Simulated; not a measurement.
Starting geometry of a relaxation of a model of amorphous In₉Ga₉Zn₉O₃₉Sc₂, as a machine-learned potential (CHGNet) left it. It is a model cell: composition and starting density were chosen by hand, and all elements were melted together.

```
CELL_PARAMETERS angstrom
      9.50495     0.00000     0.00000
      0.00000     9.50495     0.00000
      0.00000     0.00000     9.50495
ATOMIC_POSITIONS crystal
  In 0.54101 0.66385 0.19955
  In 0.58962 0.97631 0.61692
  In 0.10434 0.83216 0.90244
  In 0.25236 0.17432 0.34530
  In 0.16743 0.16327 0.01306
  In 0.87331 0.24336 0.17555
  In 0.05870 0.70783 0.57891
  In 0.97818 0.42574 0.84930
  In 0.65655 0.46416 0.95106
  Ga 0.78976 0.78657 0.42808
  Ga 0.26992 0.01217 0.67653
  Ga 0.22767 0.52632 0.31210
  Ga 0.38793 0.68975 0.52521
  Ga 0.58154 0.01732 0.24602
  Ga 0.47746 0.83786 0.95427
  Ga 0.36423 0.41221 0.04801
  Ga 0.78121 0.06614 0.89964
  Ga 0.74627 0.27479 0.67981
  Zn 0.40589 0.35651 0.64635
  Zn 0.69071 0.56373 0.58205
  Zn 0.93667 0.39023 0.44347
  Zn 0.47814 0.16387 0.88631
  Zn 0.92850 0.58913 0.17898
  Zn 0.27892 0.56703 0.82596
  Zn 0.76261 0.73721 0.81783
  Zn 0.84095 0.86497 0.11559
  Zn 0.12224 0.85624 0.27536
  O  0.43454 0.14856 0.68074
  O  0.73986 0.05387 0.12495
  O  0.60923 0.36748 0.57693
  O  0.70199 0.77608 0.62144
  O  0.47996 0.87685 0.15267
  O  0.76458 0.71575 0.23962
  O  0.31386 0.54149 0.62547
  O  0.53383 0.60953 0.41936
  O  0.32963 0.37799 0.38887
  O  0.77919 0.52725 0.77697
  O  0.38109 0.21639 0.06032
  O  0.88218 0.60580 0.49124
  O  0.76136 0.34361 0.33506
  O  0.96818 0.87912 0.42482
  O  0.05011 0.46663 0.28547
  O  0.68318 0.24584 0.86829
  O  0.39165 0.87053 0.59564
  O  0.18257 0.12798 0.54815
  O  0.94840 0.17712 0.96735
  O  0.86236 0.44349 0.04667
  O  0.93654 0.31679 0.64511
  O  0.08612 0.90413 0.67792
  O  0.31590 0.75213 0.89954
  O  0.21856 0.70592 0.40622
  O  0.32218 0.57831 0.15066
  O  0.17687 0.38626 0.94499
  O  0.61747 0.69383 0.97361
  O  0.87257 0.88795 0.90609
  O  0.24253 0.01839 0.87241
  O  0.48445 0.15685 0.33583
  O  0.03085 0.76542 0.11269
  O  0.99579 0.18439 0.35882
  O  0.58585 0.97504 0.86251
  O  0.44712 0.43728 0.86500
  O  0.78885 0.07849 0.67021
  O  0.06873 0.62769 0.79153
  O  0.18768 0.03049 0.19558
  O  0.66639 0.94251 0.40592
  O  0.55545 0.43979 0.14985
  Sc 0.97957 0.06701 0.53970
  Sc 0.55636 0.35920 0.35430
```

Level of theory: PBE, scalar-relativistic without spin-orbit coupling (plane waves to 420 eV, PAW). Sampling: the zone centre alone; Fermi-Dirac width 0.02 eV; no spin polarisation. The cell may change its shape at fixed volume.

Neighbours within In-In 3.12 Å, In-Ga 2.90 Å, In-Zn 2.90 Å, In-O 2.56 Å, In-Sc 3.27 Å, Ga-Ga 2.68 Å, Ga-Zn 2.68 Å, Ga-O 2.40 Å, Ga-Sc 3.05 Å, Zn-Zn 2.68 Å, Zn-O 2.40 Å, Zn-Sc 3.05 Å, O-O 1.58 Å, O-Sc 2.60 Å, Sc-Sc 3.41 Å count as bonded. Two cations that share two anions don't count as bonded, nor two that share one unless they lie closer than In-In 3.04 Å, In-Ga 2.82 Å, In-Zn 2.82 Å, In-Sc 3.18 Å, Ga-Ga 2.61 Å, Ga-Zn 2.61 Å, Ga-Sc 2.96 Å, Zn-Zn 2.61 Å, Zn-Sc 2.96 Å, Sc-Sc 3.32 Å.

Problem. What does the relaxation do?

Solution. The energy falls by 2 meV/atom in 8 steps, and the largest force component goes from 0.32 to 0.012 eV/Å. The calculation finished and met its thresholds. Stress components of up to 2.7 GPa stay. Mean coordination at one set of cut-offs (metal atoms count anions alone where O, N, F or Cl are present): In 5.44 to 5.44, Ga 4.56 to 4.56, Zn 4.33 to 4.33, O 3.59 to 3.62, Sc 5.50 to 6.00.

Problem. How do the atoms move (Å, apart from the cell's own change and a common shift)?

Solution. 
```json
[
 {"atom": "O36", "dx": "-0.03", "dy": "0.01", "dz": "-0.20"},
 {"atom": "Zn19", "dx": "0.09", "dy": "-0.02", "dz": "0.15"},
 {"atom": "Ga12", "dx": "-0.05", "dy": "0.03", "dz": "-0.08"},
 {"atom": "O34", "dx": "0.05", "dy": "-0.08", "dz": "0.00"},
 {"atom": "O52", "dx": "-0.01", "dy": "0.05", "dz": "-0.06"},
 {"atom": "O42", "dx": "-0.06", "dy": "0.01", "dz": "-0.05"},
 {"atom": "Zn22", "dx": "-0.02", "dy": "-0.05", "dz": "0.04"},
 {"atom": "O56", "dx": "0.06", "dy": "-0.02", "dz": "0.00"},
 {"atom": "In7", "dx": "-0.06", "dy": "0.03", "dz": "-0.01"},
 {"atom": "O45", "dx": "0.03", "dy": "-0.04", "dz": "-0.03"},
 {"atom": "O64", "dx": "-0.04", "dy": "0.03", "dz": "-0.03"},
 {"atom": "In5", "dx": "0.01", "dy": "0.01", "dz": "-0.06"},
 {"atom": "Zn20", "dx": "0.03", "dy": "0.00", "dz": "0.05"},
 {"atom": "O61", "dx": "0.05", "dy": "-0.03", "dz": "0.02"},
 {"atom": "Sc67", "dx": "0.00", "dy": "0.05", "dz": "-0.04"},
 {"atom": "Zn27", "dx": "-0.04", "dy": "0.04", "dz": "-0.01"},
 {"atom": "O37", "dx": "0.02", "dy": "0.03", "dz": "0.03"},
 {"atom": "O63", "dx": "0.03", "dy": "0.00", "dz": "-0.04"},
 {"atom": "O51", "dx": "-0.04", "dy": "-0.02", "dz": "0.03"},
 {"atom": "Ga13", "dx": "-0.03", "dy": "-0.04", "dz": "-0.01"},
 {"atom": "Zn23", "dx": "-0.03", "dy": "0.03", "dz": "-0.03"},
 {"atom": "O46", "dx": "0.02", "dy": "-0.02", "dz": "0.04"},
 {"atom": "O50", "dx": "0.01", "dy": "-0.01", "dz": "-0.04"},
 {"atom": "In4", "dx": "0.04", "dy": "-0.01", "dz": "-0.02"},
 {"atom": "O30", "dx": "0.02", "dy": "0.03", "dz": "0.02"},
 {"atom": "O31", "dx": "-0.03", "dy": "-0.02", "dz": "0.03"},
 {"atom": "Ga16", "dx": "0.04", "dy": "0.02", "dz": "0.02"},
 {"atom": "O58", "dx": "0.00", "dy": "0.04", "dz": "-0.02"},
 {"atom": "O57", "dx": "0.02", "dy": "-0.01", "dz": "0.04"},
 {"atom": "Ga11", "dx": "0.01", "dy": "-0.04", "dz": "-0.02"},
 {"atom": "O32", "dx": "-0.03", "dy": "-0.01", "dz": "0.04"},
 {"atom": "O62", "dx": "-0.01", "dy": "0.00", "dz": "-0.04"},
 {"atom": "O38", "dx": "-0.03", "dy": "0.02", "dz": "0.03"},
 {"atom": "Ga17", "dx": "0.00", "dy": "0.01", "dz": "0.04"},
 {"atom": "O59", "dx": "-0.01", "dy": "0.04", "dz": "0.01"},
 {"atom": "Ga15", "dx": "-0.01", "dy": "-0.02", "dz": "0.03"},
 {"atom": "Zn21", "dx": "-0.03", "dy": "0.02", "dz": "0.01"},
 {"atom": "O28", "dx": "0.01", "dy": "-0.02", "dz": "0.03"},
 {"atom": "In6", "dx": "0.02", "dy": "0.02", "dz": "0.02"},
 {"atom": "O40", "dx": "-0.03", "dy": "-0.02", "dz": "0.01"},
 {"atom": "In8", "dx": "0.02", "dy": "0.03", "dz": "0.00"},
 {"atom": "Zn25", "dx": "-0.02", "dy": "0.02", "dz": "0.02"},
 {"atom": "O53", "dx": "0.00", "dy": "-0.01", "dz": "-0.03"},
 {"atom": "In3", "dx": "0.02", "dy": "-0.02", "dz": "-0.01"},
 {"atom": "O41", "dx": "-0.03", "dy": "0.02", "dz": "0.00"},
 {"atom": "O48", "dx": "0.01", "dy": "0.01", "dz": "0.02"},
 {"atom": "O39", "dx": "-0.02", "dy": "0.00", "dz": "-0.02"},
 {"atom": "O44", "dx": "0.02", "dy": "-0.02", "dz": "-0.01"},
 {"atom": "In9", "dx": "0.02", "dy": "-0.01", "dz": "0.01"},
 {"atom": "O49", "dx": "0.01", "dy": "0.00", "dz": "0.03"},
 {"atom": "O60", "dx": "-0.02", "dy": "-0.01", "dz": "0.02"},
 {"atom": "Ga10", "dx": "-0.02", "dy": "0.00", "dz": "0.00"},
 {"atom": "Sc68", "dx": "-0.01", "dy": "0.00", "dz": "0.02"},
 {"atom": "In1", "dx": "0.02", "dy": "0.00", "dz": "0.01"},
 {"atom": "Zn24", "dx": "0.01", "dy": "-0.02", "dz": "-0.01"},
 {"atom": "O54", "dx": "-0.02", "dy": "-0.01", "dz": "0.01"},
 {"atom": "O33", "dx": "0.01", "dy": "0.02", "dz": "-0.01"},
 {"atom": "O43", "dx": "0.01", "dy": "-0.02", "dz": "0.01"},
 {"atom": "O65", "dx": "-0.01", "dy": "-0.01", "dz": "0.01"},
 {"atom": "Zn26", "dx": "0.00", "dy": "0.02", "dz": "-0.01"},
 {"atom": "In2", "dx": "-0.01", "dy": "-0.01", "dz": "0.02"},
 {"atom": "Ga14", "dx": "0.01", "dy": "-0.01", "dz": "0.01"},
 {"atom": "O29", "dx": "0.01", "dy": "0.02", "dz": "0.00"},
 {"atom": "O35", "dx": "-0.01", "dy": "0.00", "dz": "-0.01"},
 {"atom": "Ga18", "dx": "0.01", "dy": "-0.01", "dz": "0.00"},
 {"atom": "O66", "dx": "0.01", "dy": "0.00", "dz": "0.01"},
 {"atom": "O55", "dx": "0.00", "dy": "0.01", "dz": "0.00"},
 {"atom": "O47", "dx": "0.00", "dy": "0.00", "dz": "0.00"}
]
```
